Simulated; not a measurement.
# By hand: formation energy of Ga3Si2P3 (Pmm2) from the elements

Subject: the formation energy of Ga3Si2P3 (Pmm2) from the elements. Reaction: 3 P (black phosphorus) + 3 Ga (Cmce) + 2 Si (diamond) → Ga3Si2P3 (Pmm2). The sign is products less reactants. The value is per atom of the solid.

Ga3Si2P3 (Pmm2), 8 atoms in the cell; this is a structure built by hand that this text hasn't matched to a measured one. Conventional cell: a = 3.841 Å, b = 7.692 Å, c = 5.445 Å, α = β = γ = 90.00°.

Setting: static, neutral cells (PAW) whose structures rest at the PBE+D3(BJ) level. The program runs with its default PAW set. Other levels take these structures. The lattices are those relaxed with PBE+D3(BJ), so at other levels the solids can be strained. A dispersion term (D3(BJ), or D4 for r2SCAN) was computed beside these levels and is taken off wherever the name lacks it.

Total energies of the cells in eV, at zero smearing width. They compare only within one column; the weights balance every element.

```csv
cell,atoms,weight,r2SCAN
Ga3Si2P3 (Pmm2),8,+4/3,-14929.23135
P (black phosphorus),4,−1,-3036.47913
Ga (Cmce),4,−1,-15161.07055
Si (diamond),2,−4/3,-1278.13086
```

r2SCAN: 4/3 × (-14929.23135) − (-3036.47913) − (-15161.07055) − 4/3 × (-1278.13086) = -3.918 eV; dividing by 10.6667 atoms gives -0.37 eV/atom.

What follows from the r2SCAN value: A formula unit of Ga3Si2P3 has 8 atoms, so it forms with -0.3673 × 8 = -2.938 eV, or -283.5 kJ/mol at 96.485 kJ/mol per eV.
